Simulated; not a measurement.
The parent structure is YN in the rock salt structure (space group Fm-3m, No. 225).

```yaml
crystal:
  lattice:
    - [0.00000, 2.45292, 2.45292]
    - [2.45292, 0.00000, 2.45292]
    - [2.45292, 2.45292, 0.00000]
  atoms:
    - { symbol: Y, position: [0.00000, 0.00000, 0.00000] }
    - { symbol: N, position: [0.50000, 0.50000, 0.50000] }
```

Cartesian axes are those of the cell as printed.

Calculations: PBE, no spin-orbit coupling.

Strains are applied to the cell and any free atomic positions relax.

One change was made to it. Results:

```tsv
quantity	base	after
band gap	0.21 eV	0.11 eV
energy relative to the base (free energy F)	0 meV/atom	+3.5 meV/atom
```

Problem. Which of these changes matches the shifts?
A) uniaxial strain ε_zz = −1.50 %
B) uniaxial strain ε_zz = −3.00 %
C) uniaxial strain ε_zz = +3.00 %
D) uniaxial strain ε_zz = −2.00 %

Solution. A, uniaxial strain ε_zz = −1.50 %. For comparison, the energy relative to the base in the other runs: uniaxial strain ε_zz = −2.00 % gives +6.3 meV/atom; uniaxial strain ε_zz = +3.00 % gives +11 meV/atom; uniaxial strain ε_zz = −3.00 % gives +15 meV/atom.

A case with no gap was solved on a k-mesh chosen for an insulator, which is coarse for it. Whether these cells are dynamically stable was not tested. All final runs are without spin polarisation. A zero or small gap of YN can be the functional's error rather than a property of the material.
